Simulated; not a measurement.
**Pressure series in InS**

Base system: InS (space group Pnnm, No. 58; a = 4.878 Å, b = 10.688 Å, c = 3.999 Å).

Cell and atoms are relaxed at each pressure.

Calculations: PBE (plane waves to 420 eV, PAW, without spin-orbit coupling), earlier PAW set.

Computed cases, in order: pressure −2 GPa; pressure −1 GPa; 0 GPa (base); pressure 1.8 GPa; pressure 4.2 GPa; pressure 9 GPa; pressure 18 GPa; pressure 30 GPa; pressure 45 GPa; pressure 60 GPa.

Question: Between which two neighbouring cases does the band gap open or close?

Answer: Between pressure 4.2 GPa (0.54 eV) and pressure 9 GPa (zero). The whole series: pressure −2 GPa: 0.31 eV; pressure −1 GPa: 1.04 eV; 0 GPa (base): 1.53 eV; pressure 1.8 GPa: 0.95 eV; pressure 4.2 GPa: 0.54 eV; pressure 9 GPa: zero; pressure 18 GPa: zero; pressure 30 GPa: zero; pressure 45 GPa: zero; pressure 60 GPa: zero.

The mesh was chosen for an insulator and is coarse for the gapless case. The cell changes shape strongly under both tension and compression: a is 6.43 Å at −2 GPa, 4.14 Å at 4.2 GPa and 3.87 Å at 9 GPa. The space group is Pnnm up to 30 GPa and Immm at 45 and 60 GPa. Load acts through the strain it causes; cell and atoms are relaxed under it. No phonon test of stability was made. No other phases were tried under pressure. The base started in P2_1/c and relaxed to Pnnm at this level. All final runs are without spin polarisation. A zero or small gap of InS under pressure 9 GPa, InS under pressure 18 GPa, InS under pressure 30 GPa and InS under pressure 45 GPa can be the functional's error rather than a property of the material.

The program is an electronic-structure code.
